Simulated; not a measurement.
Consider a (11-20) superlattice of 3 layers of SiC and 7 of GaN (both in the wurtzite type), in-plane lattice that of AlN; the cell holds Si6C6Ga14N14 (SiC held in this type, which need not be the stable form).

The numbers are results of PBE (plane waves to 420 eV, PAW), not measurements. Scalar-relativistic, without spin–orbit coupling; PBE gaps are too small against experiment. Its k-point mesh 5×5×2, Fermi–Dirac width 0.01 eV.

### Question
Predict its period and gap.

### Answer
* **period**: 16.12 Å
* **in-plane lattice vector**: 5.422 Å
* **strain of bulk SiC held on this lattice, in plane and along the normal**: +1.24 and -1.11 %, then -0.13 %
* **strain of bulk GaN held on this lattice, in plane and along the normal**: -2.73 and -4.30 %, then +2.47 %
* **PBE gap of the superlattice over the mesh and listed points off it**: 2.05 eV
